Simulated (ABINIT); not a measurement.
ABINIT run on ZrO2 (cubic fluorite structure with the Zr atom displaced, which lowers the starting symmetry to I4mm; 3 atoms in the cell): relaxation of the atoms.

Level of theory: PBE, norm-conserving pseudopotentials (PseudoDojo nc-sr-05 PBE standard) (plane waves; ABINIT).

Input as run:

```
# ZrO2, PseudoDojo nc-sr-05 PBE standard
pp_dirpath "./"
pseudos "Zr.upf, O.upf"
acell 3.6171693838 3.6171693838 3.6171693838 Angstrom
rprim
        -0.0000000000    0.7071067812    0.7071067812
         0.7071067812    0.0000000000    0.7071067812
         0.7071067812    0.7071067812   -0.0000000000
natom 3
ntypat 2
znucl 40 8
typat 1 2 2
xcart
         2.5577250000    2.5577250000    0.1500003403
         1.2788625000    1.2788625000    1.2788625000
         3.8365875000    3.8365875000    3.8365875000
      Angstrom
ecut 42
occopt 3
tsmear 0.01 eV
nband 17
kptopt 1
ngkpt 5 5 5
nshiftk 1
shiftk 0 0 0
nstep 80
tolvrs 1.0e-11
ionmov 2
ntime 40
tolmxf 0.000389
prtwf 0
prtden 0
prtvol 1
```

The program printed (abridged):

```
--- !BeginCycle
solver: {iscf: 7, nstep: 80, nline: 4, wfoptalg: 0, }
tolerances: {tolvrs: 1.00E-11, }
...

     iter   Etot(hartree)      deltaE(h)  residm     vres2
 ETOT  1  -83.560116639582    -8.356E+01 1.065E-01 1.432E+03
 ETOT  2  -82.939164401563     6.210E-01 4.157E-02 3.831E+03
 ETOT  3  -83.889792808123    -9.506E-01 1.577E-02 7.936E+01
 ETOT  4  -83.900561934424    -1.077E-02 1.320E-02 2.633E+01
 ETOT  5  -83.904096523499    -3.535E-03 2.048E-03 2.910E+00
   [... 4 lines left out ...]
 ETOT 10  -83.904909559853     8.288E-11 6.858E-05 7.984E-07
 ETOT 11  -83.904909560077    -2.240E-10 1.087E-04 1.350E-08
 ETOT 12  -83.904909560079    -2.373E-12 5.834E-05 8.032E-11
 ETOT 13  -83.904909560080    -9.663E-13 6.424E-05 2.646E-12
 At SCF step   13       vres2   =  2.65E-12 < tolvrs=  1.00E-11 =>converged.

 Cartesian components of stress tensor (hartree/bohr^3)
  sigma(1 1)= -6.57369608E-05  sigma(3 2)=  0.00000000E+00
  sigma(2 2)= -6.57369608E-05  sigma(3 1)=  0.00000000E+00
  sigma(3 3)= -6.15680302E-05  sigma(2 1)=  0.00000000E+00

---OUTPUT-----------------------------------------------------------------------

 Cartesian coordinates (xcart) [bohr]
  4.83339977323493E+00  4.83339977323493E+00  2.83459563006649E-01
  2.41669988658534E+00  2.41669988658534E+00  2.41669988658533E+00
  7.25009965988453E+00  7.25009965988453E+00  7.25009965988453E+00
 Reduced coordinates (xred)
  2.93229999898358E-02  2.93229999898358E-02  9.70676999996869E-01
  2.49999999993352E-01  2.49999999993352E-01  2.49999999993353E-01
   [... lines left out ...]
 At Broyd/MD step   5, gradients are converged :
 Fermi (or HOMO) energy (hartree) =   0.38411   Average Vxc (hartree)=  -0.43703
total_energy        : -8.39068097017413E+01
   [... lines left out ...]
     2        0.009768749538      0.009768749538     -0.009768749538
     3        0.009768749538      0.009768749538     -0.009768749538

-Cartesian components of stress tensor (GPa)         [Pressure= -3.5425E-01 GPa]
- sigma(1 1)=  3.54220146E-01  sigma(3 2)=  0.00000000E+00
- sigma(2 2)=  3.54220146E-01  sigma(3 1)=  0.00000000E+00
- sigma(3 3)=  3.54309575E-01  sigma(2 1)=  0.00000000E+00

 Calculation completed.
```

The run converged. 

Summary of the result:
| Property | Value |
|---|---|
| Free energy E − TS | -2283.22 eV |
| Top of the valence band (on the code's own zero) | 8.03 eV |
| Gap on the k-point mesh | 3.51 eV |
| Pressure | -0.35 GPa |
| Relaxation steps | 5 |

The starting cell has typed, rounded lattice constants, without a prior relaxation at this level. Its lattice was rescaled by up to half a per cent. For this run, on top of that: one atom moved by 0.15 angstrom. The atoms relax back to the cubic fluorite arrangement, apart from a shift of the whole crystal, so the results are those of cubic ZrO2. The relaxation keeps the symmetry of its start, so its end need not be a minimum.

Cost on one core of a shared machine: roughly 3 min.
